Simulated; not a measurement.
Consider interstitial C in 4H silicon carbide, neutral cell. The step: several atoms move together, Si the farthest (a rearrangement that moves the defect's centre by under 1 Å); the atom moves 0.53 Å along (0.00, 0.17, 0.00) of the unit cell; the moving atom starts with neighbours C at 1.71, C at 1.80, C at 1.81, C at 2.04 Å and ends with C at 1.71, C at 1.80, C at 1.81, C at 2.04 Å. DFT values are from the program (plane-wave PAW, 420 eV unless said) in a cell of 72 host sites, spin-restricted, static, with no finite-size correction. The charge state is imposed; whether it is stable for some Fermi level was not computed. Sites that were not tried may lie lower. The start lies 0.46 eV above the lowest site run (PBE). For the PBE band: the program found a first-order saddle point. The Γ point alone is too coarse for so low a barrier, as the two PBE rows show; the r2SCAN and HSE06 values at Γ are for comparison with PBE at Γ, not converged barriers.

```json
[
 {"Level": "CHGNet universal potential (has no charge state), its own band", "Forward barrier (eV)": "0.04", "Cost of the band or of the saddle's single point": "-"},
 {"Level": "PBE, the Γ point alone, band relaxed", "Forward barrier (eV)": "0.09", "Cost of the band or of the saddle's single point": "very roughly 13 core-minutes"},
 {"Level": "PBE, a 2×2×2 k-point mesh shifted by half a step along c, same geometries", "Forward barrier (eV)": "0.04", "Cost of the band or of the saddle's single point": "around 60 core-seconds (rough)"},
 {"Level": "r2SCAN at 500 eV, the Γ point alone, same geometries", "Forward barrier (eV)": "?", "Cost of the band or of the saddle's single point": "around 40 core-seconds (rough)"},
 {"Level": "HSE06, Γ point alone, same geometries", "Forward barrier (eV)": "0.07", "Cost of the band or of the saddle's single point": "around 2.3 core-minutes (rough)"}
]
```

Question: What belongs in the gaps?

Answer: 
- r2SCAN at 500 eV, the Γ point alone, same geometries, Forward barrier (eV): 0.09

The program is a quantum-chemistry and plane-wave code.
